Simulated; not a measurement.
The reference is Li2O2 (space group P6_3/mmc, No. 194; a = 3.1231 Å, c = 7.5647 Å; with O–O pairs, as in a peroxide).

It is then changed as follows: cell and atoms relaxed at a pressure of 10 GPa.

Levels (PAW): PBEsol (420 eV, no spin-orbit coupling); r2SCAN (500 eV, no SOC); HSE06 (420 eV, no spin-orbit coupling).

At the geometry relaxed with PBEsol, these levels gave the following band gaps, in shuffled order: (a) 4.72 eV, (b) 3.06 eV, (c) 2.34 eV.

Match each gap to its level.

(a) HSE06; (b) r2SCAN; (c) PBEsol.

Single points use the geometry relaxed with PBEsol. The hybrid gap comes from the SCF mesh plus the semilocal run's edge points and a few special points and is an upper bound. Load acts through the strain it causes; cell and atoms are relaxed under it. Stability against distortions was not tested. No other phases were tried under pressure.
